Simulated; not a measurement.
Start of a relaxation of fluorite-type CoSi2 (0 0 1) on zinc-blende ZnS (0 0 1) (film strained to the substrate, started from cuts of the bulks and a machine-learned relaxation; slabs S5Zn6 and Co4Si8, which can lie off the formulas), prepared with a machine-learned potential:

```yaml
crystal:
  lattice:
    - [3.84919, 0.00000, 0.07675]
    - [0.00000, 3.84919, -0.01015]
    - [0.57212, -0.09283, 26.16884]
  atoms:
    - { symbol: S, position: [0.09169, 0.40788, 0.07607] }
    - { symbol: S, position: [0.02444, 0.44157, 0.28368] }
    - { symbol: S, position: [0.55647, 0.92873, 0.17928] }
    - { symbol: S, position: [0.96002, 0.42373, 0.49268] }
    - { symbol: S, position: [0.49327, 0.93888, 0.38846] }
    - { symbol: Zn, position: [0.07212, 0.91684, 0.12680] }
    - { symbol: Zn, position: [0.61142, 0.36161, 0.01988] }
    - { symbol: Zn, position: [0.00877, 0.94439, 0.33585] }
    - { symbol: Zn, position: [0.53936, 0.43525, 0.23198] }
    - { symbol: Zn, position: [0.91658, 0.88114, 0.55114] }
    - { symbol: Zn, position: [0.47685, 0.43935, 0.44040] }
    - { symbol: Co, position: [0.73011, 0.81391, 0.76666] }
    - { symbol: Co, position: [0.25421, 0.31548, 0.66558] }
    - { symbol: Co, position: [0.65480, 0.85074, 0.96271] }
    - { symbol: Co, position: [0.19636, 0.32561, 0.86578] }
    - { symbol: Si, position: [0.24919, 0.80907, 0.71785] }
    - { symbol: Si, position: [0.75258, 0.30722, 0.71859] }
    - { symbol: Si, position: [0.77159, 0.32365, 0.62059] }
    - { symbol: Si, position: [0.36383, 0.81980, 0.61496] }
    - { symbol: Si, position: [0.17133, 0.83509, 0.92193] }
    - { symbol: Si, position: [0.67798, 0.34455, 0.91907] }
    - { symbol: Si, position: [0.71315, 0.31717, 0.81836] }
    - { symbol: Si, position: [0.21388, 0.81834, 0.81841] }
```

Calculation: PBE (plane waves to 420 eV, PAW). Scalar-relativistic, without spin–orbit coupling; the runs are not spin-polarised. Its k-point mesh 8×8×1, Fermi–Dirac width 0.05 eV.

Held fixed: cell quantities a, b, gamma; free forces relaxed under 0.04 eV/Å.

### Question
What does it relax into, and how much energy is released?

### Answer
The energy falls by 0.543 eV, and the end has space group P1.

```yaml
crystal:
  lattice:
    - [3.84940, -0.00001, 0.06558]
    - [-0.00024, 3.84921, 0.00257]
    - [0.49710, -0.00651, 26.12526]
  atoms:
    - { symbol: S, position: [0.97651, 0.37209, 0.07342] }
    - { symbol: S, position: [0.93604, 0.37147, 0.28209] }
    - { symbol: S, position: [0.46224, 0.87182, 0.17785] }
    - { symbol: S, position: [0.88486, 0.37049, 0.49059] }
    - { symbol: S, position: [0.41066, 0.87102, 0.38632] }
    - { symbol: Zn, position: [0.97574, 0.87179, 0.12594] }
    - { symbol: Zn, position: [0.46937, 0.36780, 0.01802] }
    - { symbol: Zn, position: [0.92340, 0.87132, 0.33423] }
    - { symbol: Zn, position: [0.44867, 0.37170, 0.23000] }
    - { symbol: Zn, position: [0.87184, 0.87024, 0.54562] }
    - { symbol: Zn, position: [0.39764, 0.37084, 0.43838] }
    - { symbol: Co, position: [0.81126, 0.86819, 0.76955] }
    - { symbol: Co, position: [0.33661, 0.36886, 0.66740] }
    - { symbol: Co, position: [0.77786, 0.86772, 0.96884] }
    - { symbol: Co, position: [0.29209, 0.36774, 0.87024] }
    - { symbol: Si, position: [0.32408, 0.86868, 0.71851] }
    - { symbol: Si, position: [0.82385, 0.36829, 0.72033] }
    - { symbol: Si, position: [0.84770, 0.36961, 0.62272] }
    - { symbol: Si, position: [0.35290, 0.86928, 0.61276] }
    - { symbol: Si, position: [0.29564, 0.86766, 0.92217] }
    - { symbol: Si, position: [0.77667, 0.36746, 0.92162] }
    - { symbol: Si, position: [0.80445, 0.36804, 0.82026] }
    - { symbol: Si, position: [0.29992, 0.86787, 0.81984] }
```
